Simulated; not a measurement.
Consider BN in the wurtzite structure (space group P6_3mc, No. 186; a = 2.5440 Å, c = 4.2077 Å). Axes: x lies along a and z along c of the hexagonal cell.

All numbers come from DFT with r2SCAN, PAW potentials and a 500 eV plane-wave cutoff, scalar-relativistic without spin-orbit coupling.

Free-standing slabs (4 atom(s) a layer) normal to the y axis with 15 Å of vacuum; in-plane cell held at bulk.

The crystal was cut to a slab of 3 layers and relaxed. Results:

| quantity | base | after |
|---|---|---|
| band gap | 5.75 eV | 4.96 eV |
| shortest interatomic distance | 1.561 Å | 1.417 Å |

For comparison, the band gap in the other runs: 2 layers gives 5.03 eV; 4 layers gives 4.29 eV; 1 layer gives 5.22 eV. These gaps are not a thickness trend of one structure: on relaxation the slabs of 1 to 3 layers left wurtzite and became flat sheets like those of hexagonal BN, with three neighbours per atom and strained by the held in-plane cell, while the 4-layer slab did not flatten.

Whether these cells are dynamically stable was not tested.
